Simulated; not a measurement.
Relaxation of the outer planes of the (110) surface of zinc-blende HgTe in its 1x1 cell (cut with top plane Hg + Te, bottom plane Hg + Te), outermost plane spacing 2.35 Å in the ideal cut.

Calculation: PBE (plane waves to 420 eV, PAW).

Model: 12-atom slab, Hg6Te6, 11.8 Å thick at the start, 6x4x1 mesh, Fermi-Dirac 0.025 eV, dipole correction, all atoms relaxed; held to the start's symmetry, so lower structures may exist; no spin, no spin-orbit, no U.

| plane | atoms | bulk spacing to the next (Å) | relaxed spacing (Å) | change (%) | rumpling (Å) |
|---|---|---|---|---|---|
| 1 | Hg + Te | 2.351 | 2.074 | -11.8 | 0.88 (Te outermost) |
| 2 | Hg + Te | 2.351 | 2.469 | 5.0 | 0.45 (Hg outermost) |
